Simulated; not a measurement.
Here is the system:

End structure of a constructed model of the (111) surface of germanium, full As adlayer on top sites (bottom of the slab: 1 H on 1 bottom site):

```
CELL_PARAMETERS angstrom
      4.07294     0.00000     0.00000
     -2.03647     3.52727     0.00000
      0.00000     0.00000    31.00000
ATOMIC_POSITIONS crystal
  Ge 0.00000 0.00000 0.31084
  Ge 0.33333 0.66667 0.33766
  Ge 0.33333 0.66667 0.41754
  Ge 0.66667 0.33333 0.44443
  Ge 0.66667 0.33333 0.52473
  Ge 0.00000 0.00000 0.55179
  Ge 0.00000 0.00000 0.63248
  Ge 0.33333 0.66667 0.66156
  H  0.00000 0.00000 0.26058
  As 0.33333 0.66667 0.73804
```

Slab: 10 atoms, 14.9 Å thick at the start with caps and adatoms; k 8x8x1, smearing 0.025 eV, dipole-corrected; 2 atoms held, the rest relaxed; start symmetry kept, larger cells not searched; no spin (in PBE a spin-polarised start ends no clearly lower), no spin-orbit, no U. The slab shows no gap on its mesh. It is one candidate, not shown to be the stable structure of the face.

Question: Estimate the work function of the top face that PBE returns for this input.

Answer: 5.14 eV
